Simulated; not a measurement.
Input and output of a self-consistent single point for RbH (Fm-3m, 2 atoms in the cell) (unnamed code).

Computed with PBEsol, PAW files made with PBE (plane waves; the unnamed code).

The change in words: lattice scaled by 0.98. Reference geometry:
```yaml
crystal:
  lattice:
    - [0.00000, 3.00408, 3.00408]
    - [3.00408, 0.00000, 3.00408]
    - [3.00408, 3.00408, 0.00000]
  atoms:
    - { symbol: Rb, position: [0.50000, 0.50000, 0.50000] }
    - { symbol: H, position: [0.00000, 0.00000, 0.00000] }
```

Reference input (self-consistent single point, DFT, PBEsol, plane waves, PAW files made with PBE): kpoints.mp_grid.grid = 5 5 5; hamiltonian.xc = pbesol; hamiltonian.pseudopotentials = {kind: paw} (the program's default PAW files); scf.occupations.method = fixed. This run's input differs from it in these lines:

```diff
@@ -2,5 +2,5 @@
   lattice:
-    - [0.00000000, 3.00408000, 3.00408000]
-    - [3.00408000, 0.00000000, 3.00408000]
-    - [3.00408000, 3.00408000, 0.00000000]
+    - [0.00000000, 2.94399800, 2.94399800]
+    - [2.94399800, 0.00000000, 2.94399800]
+    - [2.94399800, 2.94399800, 0.00000000]
   atoms:
```

Log, with long lists cut:

```
SCF iter   1: F=—  HF=-3233.418214 eV  |F-HF|=—  |Δ(HF+E_count)|=         —  Δρ=3.88e-2  dr2=1.25e0  ethr=3.10e-3  ⟨swp⟩=5.5  Hψ=574  notcnv=0  defer=17
all-band conjugate gradients solve this SCF's bands
preconditioner: auto → none
SCF iter   2: F=—  HF=-3232.980738 eV  |F-HF|=—  |Δ(HF+E_count)|=   4.37e-1  Δρ=6.72e-3  dr2=4.12e-2  ethr=3.10e-3  ⟨swp⟩=2.4  Hψ=212  notcnv=0  defer=17
SCF iter   3: F=—  HF=-3232.985048 eV  |F-HF|=—  |Δ(HF+E_count)|=   4.31e-3  Δρ=3.12e-3  dr2=3.89e-3  ethr=4.12e-4  ⟨swp⟩=2.0  Hψ=204  notcnv=0  defer=16
SCF iter   4: F=—  HF=-3232.988748 eV  |F-HF|=—  |Δ(HF+E_count)|=   3.70e-3  Δρ=5.10e-4  dr2=1.27e-4  ethr=3.89e-5  ⟨swp⟩=2.1  Hψ=124  notcnv=0  defer=17
SCF iter   5: F=—  HF=-3232.988872 eV  |F-HF|=—  |Δ(HF+E_count)|=   1.24e-4  Δρ=5.01e-5  dr2=1.06e-6  ethr=1.27e-6  ⟨swp⟩=2.4  Hψ=159  notcnv=0  defer=17
SCF iter   6: F=—  HF=-3232.988880 eV  |F-HF|=—  |Δ(HF+E_count)|=   8.01e-6  Δρ=6.28e-6  dr2=3.38e-8  ethr=1.00e-9  ⟨swp⟩=8.9  Hψ=593  notcnv=0
SCF iter   7: F=-3232.988880 eV  HF=-3232.988880 eV  |F-HF|=2.25e-10  |Δ(HF+E_count)|=   6.40e-9  Δρ=9.67e-7  dr2=4.60e-10  ethr=3.38e-10  ⟨swp⟩=3.0  Hψ=337  notcnv=0
SCF 1 converged in 7 iterations: F = -3232.988880 eV  dr2 = 4.60e-10
Free energy (F): -3232.988880 eV
Internal energy: -3232.988880 eV  (E = F + TS)
E sigma→0 (E₀):  -3232.988880 eV
Fermi energy:    2.425174 eV
--- Forces (eV/Å), atoms counted from 1 ---
  atom   1  Rb    -0.00000000     0.00000000    -0.00000000
  atom   2  H     -0.00000000     0.00000000    -0.00000000
--- Stress (GPa, compression-positive) ---
        0.250648      -0.000000      -0.000000
       -0.000000       0.250648      -0.000000
       -0.000000       0.000000       0.250648
  P = ⅓ Tr σ = 0.2506 GPa (2.506 kbar)
  The stress holds the Pulay correction. Without it, at fixed plane waves, as pw.x and ABINIT print it: P = 0.2255 GPa
```

The run converged in 7 iterations. Against the reference run the free energy falls by 1.3 meV/atom, the pressure goes from -0.47 to 0.25 GPa and the gap on the mesh goes from 3.273 to 3.290 eV. The 5×5×5 mesh leaves out the zone-boundary points X and L, so the true gap can be smaller, and so small a change doesn't settle whether it widens or narrows.

The starting cell comes from a database of computed structures (which also holds hypothetical and non-ambient phases and stackings), without a prior relaxation at this level. For this run, on top of that: lattice scaled by 0.98. The unnamed code's pressure includes its estimate of the finite-basis (Pulay) stress.

Keys are those of the unnamed code.
